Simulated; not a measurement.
```yaml
crystal:
  lattice:
    - [3.16718, 0.00000, 0.00000]
    - [0.00000, 3.16718, 0.00000]
    - [1.58359, -1.58359, 2.26966]
  atoms:
    - { symbol: P, position: [0.25000, 0.25000, 0.50000] }
    - { symbol: B, position: [0.00000, 0.00000, 0.00000] }
```

No spin polarisation.

The values are results of PBEsol, PAW, 420 eV (no spin-orbit coupling), not measurements. Settings: 13×13×13 k-points, 0.05 eV Fermi–Dirac smearing.

What band gap does the calculation give?

0.99 eV.

What is the computed pressure (mean of the normal stresses, compression positive)?

2.44 GPa.

Predict the gap character.

Indirect, Γ → Γ–X (84 % along).

The cells carry an imposed strain or load. No phonon test of stability was made. The cell was made from BP in the zinc blende structure (space group F-43m, No. 216) by this change: biaxial strain −0.91 %, plane normal [001], relaxed out of plane.
